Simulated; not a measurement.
Start from Ti in the hcp (Mg type) structure (space group P6_3/mmc, No. 194; a = 2.9398 Å, c = 4.6540 Å; relaxed with 0.1 eV smearing). Axes: x lies along a and z along c of the hexagonal cell.

Computed with PBE/PAW, without spin-orbit coupling.

Strains are applied to the cell and any free atomic positions relax.

One change was made to it. Results:

| quantity | base | after |
|---|---|---|
| pressure (mean of the normal stresses, compression positive) | 0.0 GPa | 2.3 GPa |
| energy relative to the base (free energy F) | 0 meV/atom | +3.7 meV/atom |

Task: Which change produced these results?
(A) uniaxial strain ε_xx = −0.50 %
(B) uniaxial strain ε_xx = −1.00 %
(C) uniaxial strain ε_xx = −2.00 %
(D) uniaxial strain ε_xx = +1.50 %
(E) uniaxial strain ε_xx = −3.00 %

Result: C, uniaxial strain ε_xx = −2.00 %. For comparison, the energy relative to the base in the other runs: uniaxial strain ε_xx = +1.50 % gives +1.9 meV/atom; uniaxial strain ε_xx = −0.50 % gives +0.2 meV/atom; uniaxial strain ε_xx = −1.00 % gives +0.9 meV/atom; uniaxial strain ε_xx = −3.00 % gives +8.4 meV/atom.

Whether these cells are dynamically stable was not tested. The final runs are not spin-polarised.
